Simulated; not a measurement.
Start from Al in the fcc (Cu type) structure (space group Fm-3m, No. 225; relaxed with 0.1 eV smearing).

```
CELL_PARAMETERS angstrom
      0.00000     1.99194     1.99194
      1.99194     0.00000     1.99194
      1.99194     1.99194     0.00000
ATOMIC_POSITIONS crystal
  Al 0.00000 0.00000 0.00000
```

Cartesian axes are those of the cell as printed.

All numbers come from LDA (plane waves to 420 eV, PAW, spin-orbit coupling left out).

Base values:

Pressure: 0.0 GPa

Modification: tensile biaxial strain of 2.50 % in the plane normal to [111], as in epitaxy on a mismatched substrate; the out-of-plane cell vector and the atoms relax.

Task: How does this affect the pressure?

Result: The pressure (mean of the normal stresses, compression positive) goes from zero to -1.8 GPa.

Task: Predict the new ratio −ε⊥/ε∥.

Result: The ratio −ε⊥/ε∥ comes out as 0.92.

Task: What happens to the energy relative to the base?

Result: The energy goes up by 6.9 meV/atom.

Whether these cells are dynamically stable was not tested.

The program is an electronic-structure code.
